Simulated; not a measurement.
A periodic model of liquid or glassy (it is in mid-quench) Si30C12N24: The frame is taken from the quench, at a set temperature of 2392 K (mean kinetic temperature of the ramp that ends there 2599 K), run with the CHGNet potential and a short-range wall. N atoms were pushed apart under 1.9 Å during the dynamics, to hinder bonds among them. The volume is set by the preparation, not predicted. It is a model cell: composition and starting density were chosen by hand, and all elements were melted together. Levels lie close to the Fermi energy in this frame, and no moments were tried. The stretch lasted under a few ps.

```
C2N4Si5
1.0
    9.19452     0.00000     0.00000
    0.00000     9.19452     0.00000
    0.00000     0.00000     9.19452
Si C N
30 12 24
Direct
  0.72705   0.17358   0.68968
  0.07577   0.16130   0.44065
  0.57766   0.98820   0.24326
  0.27383   0.55418   0.90300
  0.37231   0.07568   0.51962
  0.83684   0.40985   0.37635
  0.57401   0.83449   0.66987
  0.62013   0.64662   0.35479
  0.11394   0.76618   0.97589
  0.86187   0.77959   0.73031
  0.46101   0.57974   0.63384
  0.13218   0.60914   0.61300
  0.38049   0.83701   0.99808
  0.99595   0.56687   0.33397
  0.34089   0.85643   0.72874
  0.21180   0.10390   0.11588
  0.73167   0.03934   0.45157
  0.86605   0.81898   0.37640
  0.32453   0.75763   0.43519
  0.70250   0.95328   0.99177
  0.85840   0.44366   0.70189
  0.18925   0.88611   0.27214
  0.51653   0.24097   0.20711
  0.64719   0.63122   0.99416
  0.49862   0.37419   0.73530
  0.93218   0.04117   0.91850
  0.32357   0.52101   0.16495
  0.84864   0.24922   0.14666
  0.06181   0.21143   0.82645
  0.28072   0.39016   0.36396
  0.11061   0.53705   0.16608
  0.94540   0.08514   0.71475
  0.44471   0.64988   0.02094
  0.88881   0.89669   0.55763
  0.67903   0.84904   0.33440
  0.00331   0.00985   0.59435
  0.29176   0.14938   0.75615
  0.79019   0.33917   0.56194
  0.32994   0.30001   0.14419
  0.55861   0.43100   0.48288
  0.62050   0.33258   0.55844
  0.67553   0.49206   0.19016
  0.03554   0.75346   0.31001
  0.82222   0.46040   0.13216
  0.80302   0.19003   0.31792
  0.28802   0.27648   0.51676
  0.36475   0.06188   0.82798
  0.29066   0.49311   0.73082
  0.07253   0.15964   0.02151
  0.38994   0.90659   0.35020
  0.60340   0.05259   0.60413
  0.96177   0.61779   0.66987
  0.50013   0.12041   0.34784
  0.20341   0.80260   0.55338
  0.15302   0.07285   0.28809
  0.19562   0.54336   0.43060
  0.64980   0.49095   0.80849
  0.94206   0.86056   0.90411
  0.24511   0.81957   0.86093
  0.00243   0.36985   0.79107
  0.09832   0.58405   0.02813
  0.69686   0.83483   0.80604
  0.82737   0.62845   0.43346
  0.21584   0.89947   0.09023
  0.52903   0.91818   0.05254
  0.74777   0.13757   0.99204
```

Level of theory: PBE, scalar-relativistic without spin-orbit coupling (plane waves to 420 eV, PAW). Sampling: the zone centre alone; Fermi-Dirac width 0.1 eV; no spin polarisation. One k-point is coarse where levels lie close to the Fermi energy, as here: forces can move by some tenths of an eV/Å on a denser mesh.

Q: What static pressure (without the ions' kinetic part) does the frame have on this sampling and cutoff?

A: 2.89 GPa

Q: Give the DFT forces beside those of the CHGNet potential, and the mean absolute difference of the components.

A: 
| atom | Fx | Fy | Fz | Fx CHGNet | Fy CHGNet | Fz CHGNet |
|---|---|---|---|---|---|---|
| Si1 | 0.56 | 1.01 | 0.84 | 1.11 | 0.27 | -0.70 |
| Si2 | 0.83 | 0.59 | 0.68 | 1.57 | -0.44 | 0.26 |
| Si3 | -2.68 | -2.97 | -1.94 | -2.36 | -1.82 | -0.21 |
| Si4 | 1.11 | -0.13 | 0.48 | 0.96 | 0.72 | 2.32 |
| Si5 | 1.04 | 2.45 | -1.45 | 0.77 | 2.44 | -1.52 |
| Si6 | -2.16 | -3.12 | 0.99 | -0.91 | -0.85 | -0.22 |
| Si7 | -0.51 | 0.47 | -1.67 | 0.39 | 0.54 | -0.74 |
| Si8 | 1.41 | -1.99 | 0.64 | 2.35 | -1.42 | -0.01 |
| Si9 | -4.42 | 2.63 | 0.02 | -2.10 | 1.96 | -0.13 |
| Si10 | 1.27 | 1.10 | -0.29 | 1.19 | 0.32 | -0.23 |
| Si11 | -0.19 | 2.97 | -1.95 | 0.64 | 1.32 | -1.63 |
| Si12 | 3.85 | 0.12 | -1.32 | 2.26 | 0.38 | -1.48 |
| Si13 | -0.54 | -0.99 | 0.97 | -0.92 | -0.51 | 0.60 |
| Si14 | 3.93 | 1.80 | -1.42 | 2.12 | 0.70 | -0.14 |
| Si15 | 1.40 | 2.66 | -7.45 | 0.43 | 1.96 | -4.85 |
| Si16 | 2.87 | 2.53 | 0.89 | 1.68 | 2.15 | 1.54 |
| Si17 | -0.51 | -0.11 | 0.14 | -0.27 | -0.75 | -0.73 |
| Si18 | 1.78 | -3.56 | 0.93 | 1.90 | -2.35 | 0.38 |
| Si19 | 4.15 | -4.67 | -0.67 | 2.08 | -2.08 | -0.56 |
| Si20 | -2.06 | -1.84 | -0.49 | -0.51 | -0.84 | -0.95 |
| Si21 | 1.15 | 2.25 | 4.11 | 1.25 | 2.22 | 3.53 |
| Si22 | -1.44 | -0.37 | 2.43 | -0.91 | -0.61 | 1.60 |
| Si23 | 0.01 | 2.46 | -0.79 | -0.85 | 1.44 | -0.68 |
| Si24 | 0.04 | -2.30 | -0.66 | -0.96 | -2.52 | -1.05 |
| Si25 | 2.73 | -3.25 | 1.97 | 2.24 | -0.79 | 1.78 |
| Si26 | -1.58 | 0.00 | 0.40 | -0.46 | 0.83 | 0.63 |
| Si27 | 1.64 | -0.53 | -0.37 | 0.61 | -1.14 | -1.33 |
| Si28 | -1.35 | -0.30 | -1.22 | -0.79 | 0.35 | -0.82 |
| Si29 | 4.48 | 2.48 | -2.19 | 2.52 | 0.19 | 0.04 |
| Si30 | 0.92 | -1.45 | 1.42 | 0.50 | -1.90 | 0.87 |
| C31 | 1.85 | -0.31 | -0.07 | 1.56 | 0.15 | -1.64 |
| C32 | 0.50 | 0.87 | 3.68 | -0.60 | 0.89 | 0.96 |
| C33 | -3.57 | -2.27 | -0.18 | -2.89 | -3.27 | 0.02 |
| C34 | 1.41 | 2.55 | -0.46 | 1.24 | 2.65 | 0.08 |
| C35 | 0.52 | 2.16 | -0.80 | 0.32 | 0.30 | -0.31 |
| C36 | -1.68 | 0.43 | -1.64 | -1.71 | 0.09 | -0.84 |
| C37 | -0.23 | -0.87 | 1.80 | 0.53 | -0.76 | 1.06 |
| C38 | -2.56 | -2.33 | -1.37 | -2.22 | -1.97 | -0.31 |
| C39 | -0.37 | -0.81 | 1.04 | 0.13 | 0.53 | 1.48 |
| C40 | -3.60 | 4.22 | -1.63 | -4.12 | 6.36 | -2.70 |
| C41 | 3.90 | -0.72 | 1.91 | 2.93 | -3.27 | 2.91 |
| C42 | 1.51 | -0.66 | -0.41 | 2.70 | 0.91 | -1.61 |
| N43 | 0.00 | 4.26 | -1.47 | -0.24 | 2.88 | -1.12 |
| N44 | -2.04 | -1.65 | 1.36 | -3.05 | -1.49 | 2.09 |
| N45 | 0.70 | -0.44 | -0.01 | 0.15 | -0.22 | 0.63 |
| N46 | -0.48 | -2.99 | -1.84 | -0.96 | -3.57 | -1.68 |
| N47 | -0.99 | -0.02 | 0.03 | -1.27 | 0.92 | -1.38 |
| N48 | -1.49 | 2.50 | -0.65 | 0.34 | 1.24 | -1.44 |
| N49 | -5.16 | 0.05 | -4.56 | -3.13 | 0.18 | -3.12 |
| N50 | -2.25 | -0.89 | -0.83 | -1.13 | -0.81 | -0.74 |
| N51 | 0.90 | -0.89 | -0.85 | 0.25 | -0.84 | -0.42 |
| N52 | -3.25 | 0.78 | 2.60 | -2.09 | 0.57 | 2.02 |
| N53 | 0.36 | 1.57 | 0.88 | 0.56 | 1.57 | 0.23 |
| N54 | -1.35 | -0.78 | 6.06 | -0.61 | -0.75 | 4.75 |
| N55 | -1.23 | -1.62 | 1.36 | -1.02 | -0.26 | 1.18 |
| N56 | -2.97 | 1.41 | 2.31 | -1.51 | 0.53 | 1.26 |
| N57 | 0.63 | 0.72 | 0.04 | -0.13 | 0.20 | 0.07 |
| N58 | 3.46 | -3.72 | 0.66 | 2.03 | -2.98 | 0.39 |
| N59 | -3.15 | -2.97 | 1.81 | -1.75 | -2.92 | 2.00 |
| N60 | -1.42 | 1.76 | 0.00 | -1.28 | 1.60 | -0.13 |
| N61 | 0.19 | 1.70 | -2.39 | -0.33 | 0.34 | -0.75 |
| N62 | 0.13 | 0.30 | 1.79 | -0.08 | -0.02 | 1.37 |
| N63 | -1.54 | -0.68 | -2.41 | -1.37 | -0.92 | -1.93 |
| N64 | 0.48 | -0.99 | -0.08 | 0.08 | 0.00 | 0.46 |
| N65 | 1.82 | 3.09 | 1.80 | 1.35 | 2.51 | 1.31 |
| N66 | 3.26 | -0.70 | -0.55 | 1.82 | -0.14 | 0.29 |
(forces in eV/Å)
Mean absolute difference 0.771 eV/Å against an r.m.s. DFT component of 2.04 eV/Å.
